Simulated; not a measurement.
**ZnS: response to strain**

The reference is ZnS in the zinc blende structure (space group F-43m, No. 216).

```yaml
crystal:
  lattice:
    - [0.00000, 2.72172, 2.72172]
    - [2.72172, 0.00000, 2.72172]
    - [2.72172, 2.72172, 0.00000]
  atoms:
    - { symbol: Zn, position: [0.00000, 0.00000, 0.00000] }
    - { symbol: S, position: [0.25000, 0.25000, 0.25000] }
```

Cartesian axes are those of the cell as printed.

Strains are applied to the cell and any free atomic positions relax; under biaxial strain the out-of-plane vector relaxes too.

All numbers come from PBE, PAW, 420 eV (no spin-orbit coupling).

| biaxial strain, plane normal [001], relaxed out of plane (%) | out-of-plane strain (%) |
|---|---|
| -3 | 3.40 |
| -2.5 | 2.84 |
| -2 | 2.28 |
| -1.5 | ? |
| -1 | 1.15 |
| -0.5 | 0.58 |
| 0 | 0.00 |

Problem. Fit ε⊥ = −νε + γε² (strains in %) to the rows shown and predict the withheld row.

Solution. Least squares on the printed values gives ν = 1.16 (the biaxial Poisson response) and γ = -0.008 (largest residual 0.00 %); this predicts 1.72 %, and the run gives 1.71 %, in agreement.

Whether these cells are dynamically stable was not tested.
